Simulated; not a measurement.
A set of cells, compared by their work function (top / bottom face where they differ).

Cell A: a slab of Co (hcp, P6₃/mmc) cut along (0001), 16 atoms, oblique cell of 4.99 × 2.49 Å (10.8 Å²), symmetry Pmm2 within 0.02 Å, 14.9 Å thick under 15 Å of vacuum, in-plane vectors held at the crystal's; planes from bottom to top: F | Co2 × 7 | F; added, foreign or displaced atoms, above the top plane and below the bottom plane: two times F bound to 3 Co at 1.99–2.06 Å; spin state with PBE: parallel moments, net moment 23.9 μB a cell, k-point mesh 11×21×1.
```
CELL_PARAMETERS angstrom
      4.98667     0.00000     0.00000
      1.24667     2.15929     0.00000
      0.00000     0.00000    30.11831
ATOMIC_POSITIONS crystal
  Co 0.98466 0.01535 0.29758
  Co 0.83194 0.66807 0.36604
  Co 0.99616 0.00381 0.43313
  Co 0.82947 0.67052 0.50000
  Co 0.99616 0.00381 0.56687
  Co 0.83194 0.66807 0.63396
  Co 0.98466 0.01535 0.70242
  Co 0.50424 0.99586 0.30117
  Co 0.32916 0.67087 0.36562
  Co 0.49666 0.00332 0.43301
  Co 0.32987 0.67011 0.50000
  Co 0.49666 0.00332 0.56699
  Co 0.32916 0.67087 0.63438
  Co 0.50424 0.99586 0.69883
  F  0.19417 0.30574 0.74791
  F  0.19417 0.30574 0.25209
```

Cell B: a slab of Co (hcp, P6₃/mmc) cut along (0001), 9 atoms, hexagonal cell of 2.49 Å (5.4 Å²), symmetry P-6m2 within 0.02 Å, 15.0 Å thick under 15 Å of vacuum, in-plane vectors held at the crystal's; planes from bottom to top: F | Co × 7 | F; added, foreign or displaced atoms, above the top plane and below the bottom plane: two times F bound to 3 Co at 1.99 Å; spin state with PBE: parallel moments, net moment 12.7 μB a cell, k-point mesh 21×21×1.
```
CELL_PARAMETERS angstrom
      2.49334     0.00000     0.00000
      1.24667     2.15929     0.00000
      0.00000     0.00000    30.11831
ATOMIC_POSITIONS crystal
  Co 0.00000 0.00000 0.29753
  Co 0.66667 0.66667 0.36629
  Co 0.00000 0.00000 0.43294
  Co 0.66667 0.66667 0.50000
  Co 0.00000 0.00000 0.56706
  Co 0.66667 0.66667 0.63371
  Co 0.00000 0.00000 0.70247
  F  0.33333 0.33333 0.74823
  F  0.33333 0.33333 0.25177
```

Plane-wave PAW calculations with the program, its default PAW set, cutoff 420 eV. The structures are at rest with PBE, within the held lattices. Neutral cells; Fermi-Dirac smearing of at most 0.10 eV in the solids, energies taken to zero width. No structure search was made; lower ones may exist. No Hubbard U is applied. Spin states are those reached from the starting moments, not proven ground states. Values are for these cell sizes. A dispersion term ran beside these levels; it doesn't touch the electrons. Vacuum level less Fermi level; the slabs are metallic.

**Question.** Predict the work function (top / bottom face where they differ) (eV) of each cell with PBE.

**Answer.** 
```tsv
system	PBE
A	6.16
B	7.44
```

With PBE the top face's value of B exceeds that of A by 1.28 eV.
